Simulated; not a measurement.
**A computed series for PbTe: pressure series**

Base system: PbTe in the rock salt structure (space group Fm-3m, No. 225; a = 6.380 Å).

Cell and atoms are relaxed at each pressure.

Level of theory: LDA, PAW, 420 eV (no spin-orbit coupling).

Notes on the quantities. enthalpy: H = E + PV relative to the base's energy.

| variant | band gap | electron mass | enthalpy | lattice parameter a |
|---|---|---|---|---|
| base | 0.57 eV | 0.24 mₑ along k, 0.095 mₑ across (at L) | – | 6.380 Å |
| pressure −2 GPa | 0.67 eV | 0.26 mₑ along k, 0.097 mₑ across (at L) | -0.41 eV/atom | 6.478 Å |
| pressure −1 GPa | 0.62 eV | 0.25 mₑ along k, 0.096 mₑ across (at L) | -0.20 eV/atom | 6.426 Å |
| pressure 0.9 GPa | 0.53 eV | 0.22 mₑ along k, 0.094 mₑ across (at L) | +0.18 eV/atom | 6.343 Å |
| pressure 2.1 GPa | 0.48 eV | 0.21 mₑ along k, 0.094 mₑ across (at L) | +0.42 eV/atom | 6.296 Å |
| pressure 4.5 GPa | 0.38 eV | 0.18 mₑ along k, 0.092 mₑ across (at L) | +0.88 eV/atom | 6.217 Å |
| pressure 9 GPa | 0.21 eV | 0.11 mₑ along k, 0.092 mₑ across (at L) | +1.69 eV/atom | 6.097 Å |
| pressure 15 GPa | zero | – | +2.72 eV/atom | 5.974 Å |

Spin-orbit coupling, missing from the scalar runs, can matter with Pb and Te. Load acts through the strain it causes; cell and atoms are relaxed under it. Masses are band curvatures over ±0.01 Å⁻¹ around the edge. Along k means along the line from Γ to the band edge. No phonon test of stability was made. No other phases were tried under pressure. The final runs are not spin-polarised. A zero or small gap of PbTe under pressure 9 GPa and PbTe under pressure 15 GPa can be the functional's error rather than a property of the material.
